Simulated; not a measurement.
Unnamed-code run on AlN (P6_3mc, 4 atoms in the cell): self-consistent single point.

Method of the run: PBE (plane waves, PAW; the unnamed code).

The change in words: lattice scaled by 0.98. Reference geometry:
```xyz
4
Lattice="3.0932 0.0000 0.0000 -1.5466 2.6788 0.0000 0.0000 0.0000 4.9603" Properties=species:S:1:pos:R:3 pbc="T T T"
Al     1.5466     0.8929     2.4766
Al     0.0000     1.7859     4.9567
N      1.5466     0.8929     4.3686
N      0.0000     1.7859     1.8884
```

Reference input (self-consistent single point, DFT, PBE, plane waves, default PAW files): kpoints.mp_grid.grid = 6 6 4; hamiltonian.xc = pbe; hamiltonian.pseudopotentials = {kind: paw} (the program's default PAW files); scf.occupations.method = fermi_dirac; scf.occupations.width = 0.02 eV. This run's input differs from it in these lines:

```diff
@@ -2,5 +2,5 @@
   lattice:
-    - [3.09323700, 0.00000000, 0.00000000]
-    - [-1.54661800, 2.67882100, 0.00000000]
-    - [0.00000000, 0.00000000, 4.96026800]
+    - [3.03137200, 0.00000000, 0.00000000]
+    - [-1.51568600, 2.62524500, 0.00000000]
+    - [0.00000000, 0.00000000, 4.86106300]
   atoms:
```

Log, with long lists cut:

```
SCF iter   1: F=—  HF=-1848.254714 eV  |F-HF|=—  |Δ(HF+E_count)|=         —  Δρ=1.08e-3  dr2=3.34e-4  ethr=1.77e-3  ⟨swp⟩=6.1  Hψ=1678  notcnv=0
all-band conjugate gradients solve this SCF's bands
preconditioner: auto → none
SCF iter   2: F=—  HF=-1848.254990 eV  |F-HF|=—  |Δ(HF+E_count)|=   2.77e-4  Δρ=4.58e-4  dr2=3.41e-5  ethr=2.09e-6  ⟨swp⟩=2.3  Hψ=611  notcnv=0
   [... lines left out ...]
SCF iter   4: F=-1848.254897 eV  HF=-1848.254897 eV  |F-HF|=2.29e-8  |Δ(HF+E_count)|=   4.58e-6  Δρ=9.31e-6  dr2=1.27e-8  ethr=9.25e-9  ⟨swp⟩=2.4  Hψ=417  notcnv=0
iter 5 did not close the SCF: its close was put off for the readings that it lacked (scf_convergence_deferred on its scf_iter line)
SCF iter   5: F=-1848.254897 eV  HF=-1848.254897 eV  |F-HF|=7.19e-11  |Δ(HF+E_count)|=   2.55e-8  Δρ=1.03e-6  dr2=2.21e-10  ethr=7.96e-11  ⟨swp⟩=2.4  Hψ=432  notcnv=0
SCF iter   6: F=-1848.254897 eV  HF=-1848.254897 eV  |F-HF|=1.36e-12  |Δ(HF+E_count)|=  1.37e-10  Δρ=1.49e-7  dr2=4.45e-12  ethr=1.38e-12  ⟨swp⟩=1.0  Hψ=765  notcnv=0
SCF 1 converged in 6 iterations: F = -1848.254897 eV  dr2 = 4.45e-12
Free energy (F): -1848.254897 eV
Internal energy: -1848.254897 eV  (E = F + TS)
E sigma→0 (E₀):  -1848.254897 eV
Fermi energy:    10.433310 eV
--- Forces (eV/Å), atoms counted from 1 ---
  atom   1  Al    -0.00000000     0.00000000    -0.04419139
  atom   2  Al     0.00000000     0.00000000    -0.04419139
  atom   3  N      0.00000000     0.00000000     0.04416292
  atom   4  N      0.00000000     0.00000000     0.04416292
--- Stress (GPa, compression-positive) ---
       22.904599       0.000000       0.000000
        0.000000      22.904599       0.000000
        0.000000       0.000000      21.315978
  P = ⅓ Tr σ = 22.3751 GPa (223.751 kbar)
  The stress holds the Pulay correction. Without it, at fixed plane waves, as pw.x and ABINIT print it: P = 21.8548 GPa
```

The run converged in 6 iterations. Against the reference run the free energy rises by 54.7 meV/atom, the pressure goes from 7.33 to 22.38 GPa, the largest force goes from 0.018 to 0.044 eV/Å and the gap on the mesh goes from 4.346 to 4.892 eV.

The starting cell comes from a database of computed structures (which also holds hypothetical and non-ambient phases and stackings), without a prior relaxation at this level. Its lattice was rescaled by a random factor within 2.5 % of one. For this run, on top of that: lattice scaled by 0.98. With a pressure of about 22 GPa the cell is away from its equilibrium volume at this level. The unnamed code's pressure includes its estimate of the finite-basis (Pulay) stress. Without the estimate this run gives 21.85 GPa.

Keys are those of the unnamed code.
